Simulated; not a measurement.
```xyz
28
Lattice="4.0776 0.0000 0.0000 0.0000 5.7506 0.0000 0.0000 0.0000 29.4356" Properties=species:S:1:pos:R:3 pbc="T T T"
Al     0.0000     0.0155     0.0279
P      2.0388     1.3345     0.0465
Al     2.0388     2.8570     1.8955
P      0.0000     4.2323     1.8833
Al     0.0000    -0.0293     3.7854
P      2.0388     1.3635     3.7898
Al     2.0388     2.8431     5.6910
P      0.0000     4.2395     5.6910
Al     0.0000    -0.0293     7.5967
P      2.0388     1.3635     7.5923
Al     2.0388     2.8570     9.4866
P      0.0000     4.2323     9.4988
Al     0.0000     0.0155    11.3542
P      2.0388     1.3345    11.3356
In     2.0388     2.8214    13.4459
As     0.0000     4.4476    13.4404
In     0.0000    -0.0325    15.7674
As     2.0388     1.5665    15.7787
In     2.0388     2.8535    18.0917
As     0.0000     4.4446    18.0911
In     0.0000    -0.0200    20.4088
As     2.0388     1.5698    20.4088
In     2.0388     2.8535    22.7259
As     0.0000     4.4446    22.7266
In     0.0000    -0.0325    25.0502
As     2.0388     1.5665    25.0389
In     2.0388     2.8214    27.3717
As     0.0000     4.4476    27.3773
```

Calculation: PBE (plane waves to 420 eV, PAW). Spin–orbit coupling is left out; PBE gaps are too small against experiment. Its k-point mesh 8×6×1, Fermi–Dirac width 0.01 eV.

Q: This cell holds two materials in layers. Name them, and give its gap.

A: A (110) superlattice of 7 layers of AlP and 7 of InAs (both in the zinc blende type), in-plane lattice that of Ge; the cell holds Al7P7In7As7; the substrate's cell, relaxed on its own mesh, departs from cubic by 0.3 %.
| Quantity | Result |
|---|---|
| strain of bulk AlP held on this lattice, in plane and along the normal | +4.69 and +4.40 %, then -2.22 % |
| strain of bulk InAs held on this lattice, in plane and along the normal | -6.79 and -7.05 %, then +6.08 % |
| PBE gap of the superlattice over the mesh and listed points off it | 0.13 eV |
